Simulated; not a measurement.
The reference is SnS in the GeS type structure (space group Pnma, No. 62).

```yaml
crystal:
  lattice:
    - [10.91250, 0.00000, 0.00000]
    - [0.00000, 3.95362, 0.00000]
    - [0.00000, 0.00000, 4.11052]
  atoms:
    - { symbol: Sn, position: [0.61726, 0.75000, 0.59245] }
    - { symbol: Sn, position: [0.88274, 0.25000, 0.09245] }
    - { symbol: Sn, position: [0.38274, 0.25000, 0.40755] }
    - { symbol: Sn, position: [0.11726, 0.75000, 0.90755] }
    - { symbol: S, position: [0.35513, 0.75000, 0.97622] }
    - { symbol: S, position: [0.14487, 0.25000, 0.47622] }
    - { symbol: S, position: [0.64487, 0.25000, 0.02378] }
    - { symbol: S, position: [0.85513, 0.75000, 0.52378] }
```

Levels (PAW, earlier PAW set): PBEsol-D3(BJ) (420 eV, scalar-relativistic without spin-orbit coupling); r2SCAN (500 eV, spin-orbit coupling left out); HSE06 (420 eV, no spin-orbit coupling); PBEsol+SOC (420 eV, noncollinear with spin-orbit coupling).

One geometry, relaxed with PBEsol-D3(BJ), under each level:

| level | band gap | lowest conduction level above the VBM at special points |
|---|---|---|
| PBEsol-D3(BJ) | 0.30 eV | Γ 0.30 eV; Y 0.74 eV; U 0.96 eV; Z 1.18 eV |
| r2SCAN | 0.38 eV | Γ 0.38 eV; Y 0.91 eV; U 1.08 eV; Z 1.31 eV |
| HSE06 | 0.60 eV | Γ 0.60 eV; Y 1.08 eV; U 1.29 eV |
| PBEsol+SOC | 0.28 eV | Γ 0.28 eV; Y 0.71 eV; U 0.89 eV; Z 1.06 eV |

Single points use the geometry relaxed with PBEsol-D3(BJ). The hybrid gap comes from the SCF mesh plus the semilocal run's edge points and a few special points and is an upper bound. Differences between runs with and without spin-orbit coupling are approximate. Stability against distortions was not tested. SnS is a semiconductor at every level here, with a gap that depends on the level of theory; the measured gap is wider than all of these. Part of that difference comes from the geometry: PBEsol-D3(BJ) overbinds SnS, and the cell, smaller than the measured one, narrows the gap at every level, so the HSE06 row doesn't show that functional's own miss.
